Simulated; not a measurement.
Consider a 10-atom supercell of LiNbO₃ (space group R3c, No. 161; a = 5.1899 Å, c = 14.0164 Å (hexagonal axes)) at its relaxed geometry.

Level of theory: Kohn–Sham DFT with the PBE functional, run with PAW and 420 eV plane waves, spin-orbit coupling left out, earlier PAW set.

For the base:

```
Property   Result
--------  -------
Pressure  0.0 GPa
```

Now apply this change: one H atom is added in an open site, starting 1.75 Å from the nearest host atom, atoms relaxed at fixed cell, starting from a slightly rattled geometry.

### Question
Predict the new pressure and final site of the added atom.

### Answer
The pressure goes from zero to 1.5 GPa; the final site of the added atom amounts to 1 Nb at 1.90 Å and 1 Li at 2.08 Å (linear).

This site is the local minimum reached from this one start, with no O–H bond. Other sites weren't tried, and hydrogen in real LiNbO₃ is found bound to oxygen as OH⁻, so neither the site nor the pressure should be taken as those of the most stable hydrogen defect. The cell is small, so the values are those of an ordered compound at a high defect concentration; dilute-limit values will differ. The defect cell is spin-polarised and ends with 1.0 μB.
